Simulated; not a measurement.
Step 1 of the relaxation of Sn on the Zr site in polar orthorhombic ZrO2, charge −1: positions (Å) and forces (eV/Å). Level of theory: PBE, PAW (plane waves to 420 eV). 2×2×2 shifted k-points, spin-polarised from a moment of 1 μB. The relaxation began from the geometry relaxed at the charge before, with small random moves.

```
96
Lattice="10.6476 0.0000 0.0000 0.0000 10.1959 0.0000 0.0000 0.0000 10.2564" Properties=species:S:1:pos:R:3:forces:R:3 pbc="T T T"
Sn     0.2071     1.3341     1.4347    0.4401   -0.5556   -0.6579
Zr     2.5524     1.3370     3.9483   -0.5316    0.5131   -0.7136
Zr     2.8102     3.7221     1.3262   -0.3697    0.2292    0.2172
Zr     5.1740     3.7472     3.8972   -0.1137    0.0610   -0.2204
O      0.7693     0.3166     3.1885   -0.1272   -0.5403    0.6759
O      1.1338     2.6680     0.1016    0.2988    1.0027   -0.9275
O      1.4845     2.7451     2.6417    0.2249   -0.2251    0.5174
O      1.9379     0.3480     0.5881    0.6565   -1.0735    0.1332
O      3.3917     4.7667     3.1528    0.0205    0.2171    0.1386
O      3.8286     2.3892     0.0587    0.3702   -0.1665   -0.0241
O      4.1267     2.3756     2.6295    0.2222   -0.1043   -0.0153
O      4.5933     4.7817     0.5892    0.0851   -0.0753   -0.1074
Zr     0.1620     1.3558     6.4480    0.0948    0.4047    0.2831
Zr     2.4800     1.3305     9.0400   -0.2969    0.5712    0.3957
Zr     2.8246     3.7473     6.4650   -0.2763   -0.0157    0.2600
Zr     5.1488     3.7398     9.0271   -0.1625    0.4042   -0.0407
O      0.7387     0.3125     8.2820   -0.0742    0.4090   -0.5073
O      1.2154     2.7381     5.1915   -0.0176   -0.2306    0.2460
O      1.4558     2.7401     7.7630    0.0026   -0.2404   -0.0441
O      1.9436     0.3316     5.7165    0.0216   -0.1405    0.2509
O      3.3817     4.7821     8.2779    0.0776   -0.0248   -0.1011
O      3.8764     2.3802     5.2021    0.1916   -0.0285    0.1075
O      4.1113     2.3771     7.7602    0.1787   -0.0445   -0.1196
O      4.5943     4.7768     5.7090    0.0712    0.0311    0.0343
Zr     0.1497     6.4570     1.3289    0.0718   -0.2533   -0.0748
Zr     2.5000     6.4545     3.9103   -0.1494   -0.7355   -0.2564
Zr     2.8362     8.7935     1.3616   -0.3873    0.9904   -0.6113
Zr     5.1667     8.8325     3.9049    0.1188    0.1805   -0.1964
O      0.7288     5.4176     3.1359   -0.0256    0.1055    0.0654
O      1.1938     7.8241     0.0651    0.0883    0.0691    0.0368
O      1.4557     7.8212     2.6359   -0.0834    0.0309    0.0931
O      1.9259     5.4190     0.5794   -0.0737    0.1403   -0.0345
O      3.3892     9.8685     3.1491    0.2800   -0.3101    0.0074
O      3.8636     7.4685     0.0666    0.0082   -0.0569   -0.0644
O      4.1155     7.4612     2.6290   -0.0114    0.1180    0.0543
O      4.5811     9.8686     0.5787    0.1968    0.0338   -0.0009
Zr     0.1531     6.4546     6.4752   -0.0704   -0.4190    0.1028
Zr     2.4913     6.4594     9.0213   -0.2081   -0.3561    0.2526
Zr     2.8216     8.8393     6.4691    0.1222    0.0274    0.0583
Zr     5.1535     8.8429     9.0198    0.1459    0.1160    0.2013
O      0.7166     5.4247     8.2745    0.0600    0.2002   -0.0494
O      1.2006     7.8164     5.2013    0.0384    0.2034   -0.0286
O      1.4549     7.8323     7.7612    0.0325    0.0240   -0.1592
O      1.9340     5.4253     5.7156    0.0283    0.1579    0.0125
O      3.3694     9.8667     8.2823    0.1626   -0.2684   -0.2248
O      3.8657     7.4726     5.1856    0.0120    0.0719    0.1441
O      4.1120     7.4762     7.7561    0.0163    0.0009   -0.1300
O      4.5985     9.8706     5.7051   -0.0727    0.0363    0.0452
Zr     5.4752     1.3565     1.3361   -0.0776   -0.1965    0.1566
Zr     7.8561     1.3294     3.8832   -0.5630    0.6802   -0.0417
Zr     8.1110     3.7438     1.2822    0.2862   -0.0811    0.7033
Zr    10.4722     3.7267     3.9113    0.4176    0.2752   -0.7496
O      6.0554     0.3195     3.1434   -0.1365   -0.0686   -0.0186
O      6.4826     2.7217     0.0623   -0.1936    0.0599   -0.0115
O      6.7905     2.7144     2.6221    0.0065   -0.0258   -0.0914
O      7.2779     0.3522     0.5805   -0.5422    0.0536    0.1434
O      8.7198     4.7419     3.1506   -0.2038    0.2205   -0.0321
O      9.0698     2.4399    -0.0051    0.2753    0.4135   -0.0378
O      9.5010     2.3481     2.5553   -1.2643    0.6938    0.9173
O      9.8812     4.8022     0.5372    0.0642    0.1760    0.2896
Zr     5.4878     1.3666     6.4614    0.1083   -0.0393    0.0787
Zr     7.8052     1.3940     9.0448    0.2790   -0.6755   -0.5362
Zr     8.1529     3.7373     6.4400    0.0328    0.1495    0.2076
Zr    10.4447     3.7411     9.0554    0.4673   -0.2494   -0.2191
O      6.0341     0.3257     8.2640   -0.1419   -0.0075   -0.0091
O      6.5339     2.7294     5.1835    0.0103   -0.0662    0.1086
O      6.7796     2.7332     7.7461   -0.1367    0.0891    0.0048
O      7.2596     0.3263     5.7026    0.0146    0.0327    0.0273
O      8.7081     4.7947     8.2376   -0.1518    0.0372   -0.0967
O      9.2010     2.3695     5.1508    0.0405   -0.0737    0.1355
O      9.4355     2.3766     7.7118    0.0737   -0.0233    0.0591
O      9.9291     4.7696     5.6993   -0.1382    0.0198    0.1192
Zr     5.4809     6.4631     1.3284    0.1511   -0.1875   -0.1190
Zr     7.8301     6.4442     3.8923    0.0118   -0.2331   -0.1726
Zr     8.1590     8.8881     1.3518    0.0038   -0.2178   -0.5409
Zr    10.5105     8.8294     3.9064   -0.2929    0.0283   -0.0246
O      6.0515     5.4209     3.1369    0.0585    0.0653    0.0052
O      6.5203     7.8316     0.0573   -0.0711    0.0751   -0.0222
O      6.7776     7.8153     2.6213   -0.0052    0.0147    0.1294
O      7.2505     5.4344     0.5676   -0.0855    0.1169   -0.0350
O      8.6763     9.8663     3.1665    0.6822   -0.5509    0.0183
O      9.1813     7.5151     0.0604   -0.0194   -0.1170    0.0587
O      9.4392     7.4503     2.6341    0.1217    0.2731    0.0800
O      9.8725     9.9267     0.6015    0.0858   -0.8960   -0.3677
Zr     5.4840     6.4554     6.4583    0.1364   -0.2213    0.2003
Zr     7.8315     6.4738     9.0298    0.0604   -0.1168    0.0089
Zr     8.1406     8.8424     6.4626    0.0875    0.1390    0.2408
Zr    10.5062     8.8742     9.0021   -0.7451   -0.1881    0.8755
O      6.0505     5.4357     8.2769   -0.1607   -0.0852   -0.0315
O      6.5276     7.8250     5.1877   -0.0202   -0.0233    0.0405
O      6.7810     7.8226     7.7549   -0.0300    0.0603   -0.1327
O      7.2496     5.4222     5.7042    0.0121    0.0739   -0.0341
O      8.7023     9.8795     8.2691    0.0306    0.0171   -0.0571
O      9.1827     7.4602     5.1927    0.0673    0.1468    0.0376
O      9.4492     7.4809     7.7578   -0.0054    0.0830   -0.1105
O      9.9199     9.8685     5.7218    0.1132   -0.1356   -0.1788
```

The cell's energy here lies 0.87 eV above the relaxed end, reached after 8 steps.
